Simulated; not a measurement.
Input and output of a relaxation of the atoms for a (110) slab of MgI2 (cut from a parent of space group no. 164; 12 atoms in the cell).

Method of the run: PBE, PAW files (plane waves).

```xyz
12
Lattice="7.2812 0.0000 0.0000 0.0000 7.4466 0.0000 0.0000 0.0000 22.2935" Properties=species:S:1:pos:R:3 pbc="T T T"
Mg     0.0000     1.8617     8.0000
Mg     0.0000     5.5850    10.0978
Mg     0.0000     1.8617    12.1957
Mg     0.0000     5.5850    14.2935
I      5.5768     4.3439     8.0000
I      1.7044     6.8261     8.0000
I      5.5768     0.6205    10.0978
I      1.7044     3.1028    10.0978
I      5.5768     4.3439    12.1957
I      1.7044     6.8261    12.1957
I      5.5768     0.6205    14.2935
I      1.7044     3.1028    14.2935
```

Reference input (self-consistent single point, DFT, PBE, plane waves, PAW files): basis.ecutwfc = 420 eV; kpoints.mp_grid.grid = 3 3 1; hamiltonian.xc = pbe; hamiltonian.pseudopotentials = {kind: paw} (the program's default PAW files); scf.occupations.method = gaussian; scf.occupations.width = 0.1 eV; efield.axis = 3; efield.dipole_correction = true. This run's input differs from it in these lines:

```diff
@@ -36,2 +36,3 @@
     width: 0.1
+relax: {}
 output:
```

The program printed (abridged):

```
   [... SCF lines of the steps left out ...]
relax step   1: F+E_penalty+E_count = -67809.85294370 eV  Δ(F+E_penalty+E_count) = +0.000e0 eV  max|allowed force component| = 1.211e0 eV/Å  Δτ_max = 0.0000 Å  (8 SCF iters, dr2 threshold 2.50e-6 eV, accepted)
relax step   2: F+E_penalty+E_count = -67810.58544360 eV  Δ(F+E_penalty+E_count) = -7.325e-1 eV  max|allowed force component| = 5.861e-1 eV/Å  Δτ_max = 0.1946 Å  (5 SCF iters, dr2 threshold 9.16e-5 eV, accepted)
   [... lines left out ...]
relax step  18: F+E_penalty+E_count = -67811.65529133 eV  Δ(F+E_penalty+E_count) = -1.484e-3 eV  max|allowed force component| = 2.561e-2 eV/Å  Δτ_max = 0.1294 Å  (7 SCF iters, dr2 threshold 3.40e-7 eV, accepted)
relax step  19: F+E_penalty+E_count = -67811.65609529 eV  Δ(F+E_penalty+E_count) = -8.040e-4 eV  max|allowed force component| = 4.012e-3 eV/Å  Δτ_max = 0.0419 Å  (6 SCF iters, dr2 threshold 1.94e-7 eV, accepted)
relax step  20: F+E_penalty+E_count = -67811.65609535 eV  Δ(F+E_penalty+E_count) = -5.838e-8 eV  max|allowed force component| = 4.033e-3 eV/Å  Δτ_max = 0.0000 Å  (3 SCF iters, accepted)
the relaxation is at rest under the 2 symmetry operations that the run kept from its start: a minimum is not shown …
Stability not checked: this state was not tested for a lower state beside it, because too few of the mixer's solves of this state at the end of the SCF gave a …
Free energy (F): -67811.656095 eV
Internal energy: -67811.656095 eV  (E = F + TS)
E sigma→0 (E₀):  -67811.656095 eV
Fermi energy:    -0.802568 eV
Dipole field:    D = -0.000000 V/Å  (p = -0.000000 e·Å, saw-weighted, corrected)
Work function:   Φ+ = 4.6485 eV   Φ− = 4.6485 eV
   [... lines left out ...]
Levels:          The Fermi level and band energies are counted from a zero that moves with the ramp; work functions are not
   [... lines left out ...]
    - { symbol: I, position: [0.796674690045229, 0.49978004249138364, 0.5870250354049981] }
    - { symbol: I, position: [0.20332530995477116, 1.0002199575086166, 0.5870250354049981] }
    - { symbol: I, position: [0.7987992834079933, -0.00015596462383859734, 0.7171622448090327] }
    - { symbol: I, position: [0.20120071659200658, 0.5001559646238386, 0.7171622448090327] }
```

The run converged, but the thin slab did not keep the crystal's structure: it rearranged into separate MgI2 chains along the second cell axis, which lie in two layers parallel to the faces, and in which every Mg has four I neighbours instead of the six of the bulk. The final energy, gap and work function (counted from a Fermi level in the middle of the gap) belong to this rebuilt structure, not to a slightly relaxed (110) cut of the layered crystal.

Summary of the result:
```
Item                                                       Value
------------------------------------------------  --------------
Free energy E − TS (on the zero of these files)   -67811.6561 eV
Top of the valence band (on the code's own zero)        -2.81 eV
Gap on the k-point mesh                                  4.01 eV
Largest force (vector length)                         0.005 eV/Å
Relaxation steps                                              20
```

The starting cell comes from a database of computed structures (which also holds hypothetical and non-ambient phases and stackings), without a prior relaxation at this level. The slab is cut from that crystal, and its faces start unrelaxed. Its lattice was rescaled in the plane by a random factor within 2.5 % of one. Spin-orbit coupling is off. Spin polarisation is off, though cut faces can carry moments; a gap of a slab can lie between surface states.

Cost on one core of a shared machine: roughly 20 min.

Keys are those of the program.
